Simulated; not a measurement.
Stacking variants in Bi2Te3

Base system: Bi2Te3 in the Bi2Te3 type structure (space group R-3m, No. 166).

```xyz
5
Lattice="2.1936 1.2665 10.0953 -2.1936 1.2665 10.0953 0.0000 -2.5329 10.0953" Properties=species:S:1:pos:R:3 pbc="T T T"
Bi     0.0000     0.0000    12.1187
Bi     0.0000     0.0000    18.1671
Te     0.0000     0.0000     0.0000
Te     0.0000     0.0000     6.3402
Te     0.0000     0.0000    23.9456
```

Each stacking is fully relaxed; shifts [u, v] are in units of the layer's in-plane vectors (at 120° in hexagonal layers), while a₁, a₂ are such vectors taken at 60°.

All numbers come from PBE-D3(BJ) (PAW; 420 eV plane waves; spin-orbit coupling left out).

Notes on the quantities. gap character: in this cell's own zone, which can be folded.

```csv
variant,density,shortest interatomic distance,gap character,band gap
base,7.90 g/cm³,3.068 Å,direct at Γ,0.26 eV
"one layer a cell, next layer shifted by [0, 0], start P-3m1",7.69 g/cm³,3.060 Å,direct at Γ,0.49 eV
"two layers a cell, second turned by 180° and shifted by (a₁+a₂)/3, start P6_3mc",7.81 g/cm³,3.060 Å,direct at Γ,0.40 eV
"two layers a cell, second shifted by (a₁+a₂)/3, start P-3m1",7.51 g/cm³,3.061 Å,direct at Γ,0.51 eV
"two layers a cell, second turned by 180° and shifted by [0, 0], start P6_3/mmc",7.15 g/cm³,3.058 Å,"indirect, Γ–M (29 % along) → Γ",0.67 eV
"one layer a cell, next layer shifted by (a₁+a₂)/3, start R-3m",7.18 g/cm³,3.057 Å,"indirect, T–H₂ (25 % along) → Γ",0.68 eV
```

Spin-orbit coupling, missing from the scalar runs, can matter with Bi and Te. Whether these cells are dynamically stable was not tested. A zero or small gap of Bi2Te3 can be the functional's error rather than a property of the material. Labels are those of the standard path for the cell's own space group.
